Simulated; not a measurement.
```
AlP
1.0
    0.00000     2.73001     2.76796
    2.73001     0.00000     2.76796
    2.73001     2.73001     0.00000
Al P
1 1
Cartesian
  0.00000   0.00000   0.00000
  4.09501   4.09501   4.15194
```

Computed with r2SCAN with spin-orbit coupling, rigid bands (plane waves, PAW). Condition of this run: uniaxial stress zz = -1 GPa (compression positive) (the target of the relaxation). Cell: cell and atoms relaxed with r2SCAN, then loaded as said.

Question: Predict the electron conductivity mass (n e² τ/σ) at 300 K, by direction if it differs.

Answer: 0.39 (x), 0.39 (y), 0.27 (z) mₑ.

Question: Predict the hole conductivity mass (n e² τ/σ) at 300 K, by direction if it differs.

Answer: 0.61 (x), 0.61 (y), 0.73 (z) mₑ.

Question: And the band gap?

Answer: 1.87 eV at this level; semilocal functionals usually fall short of the measured gap.

Rigid bands, one relaxation time for all states, no polarons.
